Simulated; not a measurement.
A 65-atom cell of H interstitial started at a bond centre in rock-salt NaCl, charge +1, off equilibrium (a step of a relaxation). Computed with PBE, PAW (plane waves to 420 eV). 2×2×2 shifted k-points, no spin polarisation. The relaxation began from host sites, with small random moves. Other starts of this defect can end lower.

```
65
Lattice="11.395 0.000 0.000 0.000 11.395 0.000 0.000 0.000 11.395" Properties=species:S:1:pos:R:3 pbc="T T T"
Na    -0.204    -0.042    -0.381
Na    -0.026     3.044     2.871
Na     3.139    -0.031     3.025
Na     2.819     2.881     0.025
Cl     0.109     0.010     2.690
Cl    -0.031     2.748     0.052
Cl     2.548     0.017     0.258
Cl     2.796     2.776     2.875
Na     0.035     0.007     5.835
Na    -0.018     2.881     8.526
Na     2.844    -0.001     8.566
Na     2.854     2.858     5.734
Cl    -0.025    -0.006     8.456
Cl     0.001     2.818     5.660
Cl     2.840    -0.003     5.728
Cl     2.819     2.821     8.585
Na    -0.025     5.689    -0.021
Na     0.002     8.369     2.830
Na     2.865     5.689     2.868
Na     2.812     8.513     0.026
Cl    -0.004     5.703     2.838
Cl    -0.035     8.585     0.011
Cl     2.811     5.692     0.027
Cl     2.821     8.582     2.872
Na    -0.005     5.701     5.714
Na    -0.017     8.500     8.516
Na     2.847     5.695     8.562
Na     2.857     8.529     5.730
Cl    -0.009     5.689     8.551
Cl     0.003     8.590     5.638
Cl     2.834     5.694     5.706
Cl     2.821     8.570     8.583
Na     5.662    -0.002     0.003
Na     5.695     2.872     2.863
Na     8.390     0.007     2.794
Na     8.504     2.851    -0.004
Cl     5.742    -0.003     2.853
Cl     5.651     2.820     0.021
Cl     8.497    -0.008    -0.007
Cl     8.567     2.818     2.845
Na     5.721    -0.002     5.735
Na     5.684     2.860     8.556
Na     8.477    -0.004     8.497
Na     8.537     2.859     5.698
Cl     5.653    -0.002     8.578
Cl     5.693     2.831     5.701
Cl     8.618    -0.001     5.605
Cl     8.544     2.828     8.546
Na     5.678     5.694     0.001
Na     5.707     8.514     2.859
Na     8.517     5.699     2.849
Na     8.505     8.528    -0.012
Cl     5.687     5.692     2.853
Cl     5.649     8.570     0.018
Cl     8.538     5.689     0.007
Cl     8.582     8.586     2.839
Na     5.696     5.695     5.713
Na     5.685     8.530     8.553
Na     8.524     5.694     8.545
Na     8.540     8.535     5.692
Cl     5.683     5.694     8.558
Cl     5.697     8.559     5.698
Cl     8.554     5.697     5.689
Cl     8.543     8.559     8.539
H      1.062     0.217     1.752
```

### Question
Which atoms (counted from 1) feel the largest forces, and how much energy is released by the end of this relaxation?

### Answer

```csv
atom,Fx,Fy,Fz,size (eV/Å)
H65,0.13,-0.13,-0.20,0.27
Cl7,-0.09,0.03,0.14,0.17
Na1,-0.07,0.00,0.14,0.16
```
Relaxation lowers the energy by 0.15 eV.
